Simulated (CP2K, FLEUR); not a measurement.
A FLEUR input for a self-consistent single point of MoTe2 (P1, 6 atoms in the cell) (DFT, PBE, all-electron FLAPW (FLEUR), scalar-relativistic valence):

Input of the input generator:

```
MoTe2
&input film=f /
0.5000000000 -0.8660254038 0.0000000000
0.5000000000 0.8660254038 0.0000000000
0.0000000000 0.0000000000 3.9659093650
6.6518354990
1.0 1.0 1.0

6
52 0.3397250000 0.6436560000 0.8776240000
52 0.6830840000 0.3561810000 0.3837510000
52 0.6724830000 0.3339050000 0.1237810000
52 0.3131650000 0.6405250000 0.6215920000
42 0.3226330000 0.6488870000 0.2483220000
42 0.6689110000 0.3768460000 0.7449310000

&comp jspins=1 /
&kpt div1=5 div2=5 div3=1 /
&end /
```

```xml
<?xml version="1.0" encoding="UTF-8" standalone="no"?>
<fleurInput fleurInputVersion="0.39">
   <comment>
      MoTe2                                                                                               
   </comment>
   <calculationSetup>
      <cutoffs Kmax="3.6" Gmax="10.8" GmaxXC="10.8" numbands="0"/>
      <scfLoop itmax="100" minDistance="0.00001" maxIterBroyd="15" imix="Anderson" alpha="0.05" precondParam="0.0" spinf="2.0"/>
      <coreElectrons ctail="T" frcor="F" kcrel="0" coretail_lmax="0"/>
      <xcFunctional name="pbe" relativisticCorrections="F"/>
      <magnetism jspins="1"/>
      <soc l_soc="F" theta="0.0" phi="0.0" spav="F"/>
      <expertModes spex="0" secvar="F"/>
      <geometryOptimization l_f="T" forcealpha="1.0" forcemix="BFGS" epsdisp="0.00001" epsforce="0.00001"/>
      <ldaU l_linMix="F" mixParam="0.05" spinf="1.0"/>
   </calculationSetup>
   <cell>
      <bzIntegration valenceElectrons="92.0" mode="hist" fermiSmearingEnergy="0.00036749">
         <kPointListSelection listName="default-1"/>
         <!-- k-points included here -->
         <xi:include xmlns:xi="http://www.w3.org/2001/XInclude" href="kpts.xml"> </xi:include>
      </bzIntegration>
      <!-- symmetry operations included here -->
      <xi:include xmlns:xi="http://www.w3.org/2001/XInclude" href="sym.xml"> </xi:include>
      <bulkLattice scale="1.0">
         <bravaisMatrix>
            <row-1>    3.3259177494999999    -5.7606585240326496     0.0000000000000000</row-1>
            <row-2>    3.3259177494999999     5.7606585240326496     0.0000000000000000</row-2>
            <row-3>    0.0000000000000000     0.0000000000000000    26.3805766999235480</row-3>
         </bravaisMatrix>
      </bulkLattice>
   </cell>
   <atomSpecies>
      <species name="Tellurium (Te)" element="Te" atomicNumber="52">
         <mtSphere radius="2.21" gridPoints="781" logIncrement="0.017"/>
         <atomicCutoffs lmax="8" lnonsphr="6"/>
         <electronConfig flipSpins="F">
            <coreConfig>(1s1/2) (2s1/2) (2p1/2) (2p3/2) (3s1/2) (3p1/2) (3p3/2) (4s1/2) (3d3/2) (3d5/2) (4p1/2) (4p3/2)</coreConfig>
            <valenceConfig>(5s1/2) (4d3/2) (4d5/2) (5p1/2) (5p3/2)</valenceConfig>
            <stateOccupation state="(5p1/2)" spinUp="0.6666666666667" spinDown="0.6666666666667"/>
            <stateOccupation state="(5p3/2)" spinUp="1.3333333333333" spinDown="1.3333333333333"/>
         </electronConfig>
         <energyParameters s="5" p="5" d="5" f="4"/>
         <lo type="SCLO" l="2" n="4" eDeriv="0"/>
      </species>
      <species name="Molybdenum (Mo)" element="Mo" atomicNumber="42">
         <mtSphere radius="2.21" gridPoints="781" logIncrement="0.016"/>
         <atomicCutoffs lmax="8" lnonsphr="6"/>
         <electronConfig flipSpins="F">
            <coreConfig>(1s1/2) (2s1/2) (2p1/2) (2p3/2) (3s1/2) (3p1/2) (3p3/2) (3d3/2) (3d5/2)</coreConfig>
            <valenceConfig>(4s1/2) (4p1/2) (4p3/2) (5s1/2) (4d3/2) (4d5/2)</valenceConfig>
            <stateOccupation state="(5s1/2)" spinUp="0.5" spinDown="0.5"/>
            <stateOccupation state="(4d3/2)" spinUp="1.0" spinDown="1.0"/>
            <stateOccupation state="(4d5/2)" spinUp="1.5" spinDown="1.5"/>
         </electronConfig>
         <energyParameters s="5" p="5" d="4" f="4"/>
         <lo type="SCLO" l="0" n="4" eDeriv="0"/>
         <lo type="SCLO" l="1" n="4" eDeriv="0"/>
      </species>
   </atomSpecies>
   <atomGroups>
      <atomGroup species="Tellurium (Te)">
         <relPos label="                   1">.3397250000 -.3563440000 -.1223760000</relPos>
         <force calculate="T" relaxXYZ="TTT"/>
      </atomGroup>
      <atomGroup species="Tellurium (Te)">
         <relPos label="                   2">-.3169160000 .3561810000 .3837510000</relPos>
         <force calculate="T" relaxXYZ="TTT"/>
      </atomGroup>
      <atomGroup species="Tellurium (Te)">
         <relPos label="                   3">-.3275170000 .3339050000 .1237810000</relPos>
         <force calculate="T" relaxXYZ="TTT"/>
      </atomGroup>
      <atomGroup species="Tellurium (Te)">
         <relPos label="                   4">.3131650000 -.3594750000 -.3784080000</relPos>
         <force calculate="T" relaxXYZ="TTT"/>
      </atomGroup>
      <atomGroup species="Molybdenum (Mo)">
         <relPos label="                   5">.3226330000 -.3511130000 .2483220000</relPos>
         <force calculate="T" relaxXYZ="TTT"/>
      </atomGroup>
      <atomGroup species="Molybdenum (Mo)">
         <relPos label="                   6">-.3310890000 .3768460000 -.2550690000</relPos>
         <force calculate="T" relaxXYZ="TTT"/>
      </atomGroup>
   </atomGroups>
   <output dos="F" band="F" slice="F">
      <checks vchk="F" cdinf="F"/>
      <bandDOS minEnergy="-.5*Htr" maxEnergy="0.5*Htr" sigma="0.015" storeEVData="T"/>
      <vacuumDOS vacdos="F" integ="F" star="F" nstars="0" locx1="0.0" locy1="0.0" locx2="0.0" locy2="0.0" nstm="0" tworkf="0.0"/>
      <unfoldingBand unfoldBand="F" supercellX="1" supercellY="1" supercellZ="1"/>
      <plotting iplot="0" polar="F">
         <plot TwoD="T" vec1="  1.0  0.0  0.0" vec2="  0.0  1.0  0.0" vec3="  0.0  0.0  1.0" zero="  0.0  0.0  0.0" file="plot"/>
      </plotting>
      <chargeDensitySlicing numkpt="0" minEigenval="0.0" maxEigenval="0.0" nnne="0" pallst="F"/>
      <specialOutput eonly="F"/>
      <magneticCircularDichroism mcd="F" energyLo="-10.0" energyUp="0.0"/>
   </output>
  <!-- We include the file relax.xml here to enable relaxations (see documentation) -->
  <xi:include xmlns:xi="http://www.w3.org/2001/XInclude" href="relax.xml"> <xi:fallback/> </xi:include>
</fleurInput>
```

**Question.** Translate this input to CP2K.

**Answer.** One input that does it (others would too):

```
&GLOBAL
  PROJECT scf
  RUN_TYPE ENERGY_FORCE
  PRINT_LEVEL LOW
&END GLOBAL
&FORCE_EVAL
  METHOD Quickstep
  STRESS_TENSOR ANALYTICAL
  &DFT
    BASIS_SET_FILE_NAME BASIS_MOLOPT
    POTENTIAL_FILE_NAME GTH_POTENTIALS
    &QS
      METHOD GPW
      EPS_DEFAULT 1E-11
    &END QS
    &MGRID
      CUTOFF 500
      REL_CUTOFF 60
      NGRIDS 5
    &END MGRID
    &SCF
      SCF_GUESS ATOMIC
      EPS_SCF 1E-6
      MAX_SCF 100
      ADDED_MOS 9
      &DIAGONALIZATION
        ALGORITHM STANDARD
      &END DIAGONALIZATION
      &MIXING
        METHOD BROYDEN_MIXING
        ALPHA 0.4
        NBUFFER 12
        BETA 1
      &END MIXING
      &SMEAR ON
        METHOD FERMI_DIRAC
        ELECTRONIC_TEMPERATURE [K] 116.05
      &END SMEAR
    &END SCF
    &KPOINTS
      SCHEME MONKHORST-PACK 5 5 1
    &END KPOINTS
    &XC
      &XC_FUNCTIONAL PBE
      &END XC_FUNCTIONAL
    &END XC
    &PRINT
      &MO
        EIGENVALUES T
        OCCUPATION_NUMBERS T
        NDIGITS 8
        FILENAME mo
        &EACH
          QS_SCF 0
        &END EACH
        ADD_LAST NUMERIC
      &END MO
      &MULLIKEN OFF
      &END MULLIKEN
    &END PRINT
  &END DFT
  &SUBSYS
    &CELL
      A 3.52000000 0.00000000 0.00000000
      B -1.75999900 3.04840900 0.00000000
      C 0.00000000 0.00000000 13.96000000
      PERIODIC XYZ
    &END CELL
    &COORD
      SCALED
      Te       0.33972500     0.64365600     0.87762400
      Te       0.68308400     0.35618100     0.38375100
      Te       0.67248300     0.33390500     0.12378100
      Te       0.31316500     0.64052500     0.62159200
      Mo       0.32263300     0.64888700     0.24832200
      Mo       0.66891100     0.37684600     0.74493100
    &END COORD
    &KIND Te
      BASIS_SET DZVP-MOLOPT-SR-GTH
      POTENTIAL GTH-PBE-q6
    &END KIND
    &KIND Mo
      BASIS_SET DZVP-MOLOPT-SR-GTH
      POTENTIAL GTH-PBE-q14
    &END KIND
  &END SUBSYS
  &PRINT
    &FORCES ON
    &END FORCES
    &STRESS_TENSOR ON
    &END STRESS_TENSOR
  &END PRINT
&END FORCE_EVAL
```

Basis settings and potentials, where a program has them, do not carry over. This input uses DFT PBE, GPW, DZVP-MOLOPT-SR-GTH basis, GTH-PBE potentials (GTH_POTENTIALS).

The starting cell has typed, rounded lattice constants, without a prior relaxation at this level. Its atoms were displaced at random from the sites of space group no. 194.
